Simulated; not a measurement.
Base system: SrTe in the rock salt structure (space group Fm-3m, No. 225; a = 6.6067 Å). Axes: x, y, z lie along the cube axes.

Calculations: PBEsol (PAW; 420 eV plane waves; no SOC).

Before the change:

```
Item                  Result
-------------------  -------
Smallest direct gap  2.33 eV
```

The change: tensile biaxial strain of 0.83 % in the plane normal to [111], as in epitaxy on a mismatched substrate; the out-of-plane cell vector and the atoms relax.

Problem. What happens to the ratio −ε⊥/ε∥?

Solution. The ratio −ε⊥/ε∥ amounts to 0.93.

Problem. How does this affect the in-plane stress?

Solution. The mean in-plane stress (compression positive) is -0.5 GPa.

Problem. What does the calculation give for the smallest direct gap after the change?

Solution. The smallest direct gap decreases by 0.02 eV to 2.31 eV.

Spin-orbit coupling, missing from the scalar runs, can matter with Te. No phonon test of stability was made.
